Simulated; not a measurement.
## ZrSiO4, pressure series

Consider ZrSiO$_{4}$ (space group I4_1/amd, No. 141).

```xyz
12
Lattice="-3.3116 3.3116 2.9945 3.3116 -3.3116 2.9945 3.3116 3.3116 -2.9945" Properties=species:S:1:pos:R:3 pbc="T T T"
O      3.3116     2.0926    -1.0727
O      3.3116     1.2190     2.5699
O      3.3116    -1.2190     2.5699
O      0.0000     1.2190     1.9219
O      1.2190     0.0000     4.0672
O      4.5306     0.0000     0.4246
O      2.0926     0.0000     0.4246
O      2.0926     3.3116     1.0727
Si     0.0000     0.0000     2.9945
Si     3.3116     0.0000     1.4973
Zr     0.0000     3.3116     1.4973
Zr     0.0000     0.0000     0.0000
```

Cell and atoms are relaxed at each pressure.

Calculations: r2SCAN (plane waves to 500 eV, PAW, scalar-relativistic without spin-orbit coupling), earlier PAW set.

Notes on the quantities. enthalpy: H = E + PV relative to the base's energy.

| change | band gap | volume per atom | enthalpy |
|---|---|---|---|
| base | 5.25 eV | 10.95 Å³ | – |
| pressure −1 GPa | ? | ? | -0.07 eV/atom |
| pressure 4.2 GPa | 5.36 eV | 10.75 Å³ | +0.28 eV/atom |
| pressure 9 GPa | 5.48 eV | 10.55 Å³ | +0.60 eV/atom |
| pressure 18 GPa | 5.68 eV | 10.22 Å³ | +1.19 eV/atom |
| pressure 60 GPa | 6.31 eV | 9.16 Å³ | +3.71 eV/atom |

Q: What belongs in the blanks?

A: 
- pressure −1 GPa, band gap: 5.22 eV
- pressure −1 GPa, volume per atom: 11.00 Å³

Load acts through the strain it causes; cell and atoms are relaxed under it. No phonon test of stability was made. No other phases were tried under pressure.

The program is a first-principles code.
